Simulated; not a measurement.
Results of PBEsol (PAW) for spinel HgCr2O4.

Run with plane-wave cutoff 520 eV, 8×8×8 k mesh, Fermi–Dirac smearing 0.01 eV, spin-polarised with parallel moments, scalar-relativistic PAW data made under PBE.

Pressure at four volumes; x = ln(V/11.538 Å³). One pressure is withheld.

```
V (Å³/atom)        x  P (GPa)
-----------  -------  -------
11.077       -0.0408     8.01
11.538        0.0000     0.01
11.769        0.0198    -3.34
12.000        0.0393        ?
```

Pass a parabola P(x) through the three rows shown, estimate the bulk modulus and its pressure derivative near zero pressure, and predict the withheld pressure.

Slopes between the rows: (0.01 − (8.01))/(0.0000 − (-0.0408)) = -196.08 and (-3.34 − (0.01))/(0.0198 − (0.0000)) = -169.19 GPa. Their difference over the span 0.0606 is c = 26.89/0.0606 = 443.7 GPa, so P(x) = 8.01 + (-196.08)(x − (-0.0408)) + 443.7 (x − (-0.0408))(x − (0.0000)). At the middle row B = −dP/dx = −[-196.08 + 443.7 × 0.0408] = 178.0 GPa, and B′ = dB/dP = 2c/B = 5.0. At x = 0.0393 the parabola gives -6.30 GPa; the run gives -6.34 GPa. The Birch–Murnaghan fit to the energies at all volumes has B0 = 178 GPa and B′ = 4.7.

Note: the magnetic order was assumed, not searched for or taken from measurement; functionals without U or exact exchange can leave correlated insulators metallic, so the missing gap need not be real.

Spin–orbit coupling is not included; it can shift volumes and moduli of such heavy elements.
